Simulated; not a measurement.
The parent structure is BeSe in the zinc blende structure (space group F-43m, No. 216; a = 5.178 Å).

Structures relaxed with plane-wave PAW DFT at the PBE level (unnamed code 420 eV), without spin-orbit coupling.

Base:

Simulated powder pattern, Cu Kα1, λ = 1.54056 Å (kinematic, ideal powder, no thermal factors, no anomalous dispersion; the 10 strongest lines at most, above 2 %, up to 2θ = 90°):

```csv
2θ (°),I/Imax (%),hkl
29.87,100,(111)
34.62,42,(200)
49.77,40,(220)
59.13,42,(311)
62.04,10,(222)
73.04,6.4,(400)
80.85,17,(331)
83.42,13,(420)
```

It is then changed as follows: every lattice vector is stretched by 0.50 %; the atoms relax in the strained cell.

Q: Predict the new powder pattern.

A: 
Simulated powder pattern, Cu Kα1, λ = 1.54056 Å (kinematic, ideal powder, no thermal factors, no anomalous dispersion; the 10 strongest lines at most, above 2 %, up to 2θ = 90°):

```csv
2θ (°),I/Imax (%),hkl
29.71,100,(111)
34.44,42,(200)
49.50,40,(220)
58.81,42,(311)
61.70,10,(222)
72.62,6.4,(400)
80.37,17,(331)
82.91,13,(420)
```

The indices refer to the base's conventional cell; one index is shown for lines that coincide.

Stability against distortions was not tested.
